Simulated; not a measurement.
## Effect of biaxial strain −0.50 %, plane normal [001], relaxed out of plane on BAs

Take BAs in the zinc blende structure (space group F-43m, No. 216; a = 4.809 Å) as the base. Axes: x, y, z lie along the cube axes.

Perturbation: compressive biaxial strain of 0.50 % in the plane normal to [001], as in epitaxy on a mismatched substrate; the out-of-plane cell vector and the atoms relax.

Method: PBE, PAW, 420 eV (no spin-orbit coupling). k-mesh 12×12×12 (Γ-centred); smearing 0.05 eV (Fermi–Dirac).

The volume per atom drops by 0.106 Å³ (13.90 Å³ → 13.80 Å³) and the space group changes from F-43m (No. 216) to I-4m2 (No. 119). The shortest interatomic distance falls by 0.005 Å (2.082 Å → 2.077 Å) and the energy rises by 0.7 meV/atom. The pressure (mean of the normal stresses, compression positive) goes from zero to 1.02 GPa and the band gap falls by 0.06 eV, from 1.21 eV to 1.15 eV. The gap character comes out as indirect, Γ → Γ–X (82 % along) and the electron mass remains 1.1 mₑ along k, 0.22 mₑ across (off the special points). The valence-band top at Γ (three highest levels, from the VBM) changes from 0.00, 0.00, 0.00 eV to 0.00, 0.00, -0.07 eV and the valley order (the lowest conduction-band minima on the path, energy above the VBM, named in the base's zone) goes from a point along ⟨100⟩, about 1.1 Å⁻¹ from Γ 1.21 eV; L along ⟨111⟩ 2.57 eV to a point along [010], about 1.1 Å⁻¹ from Γ 1.15 eV; a point along [001], about 1.1 Å⁻¹ from Γ 1.24 eV; L along [111] 2.59 eV. The out-of-plane strain comes out as +0.24 % and the mean in-plane stress (compression positive) comes out as +1.5 GPa.

Masses are band curvatures over ±0.01 Å⁻¹ around the edge. Along k means along the line from Γ to the band edge. Whether these cells are dynamically stable was not tested. k-point labels follow each cell's own Brillouin zone.
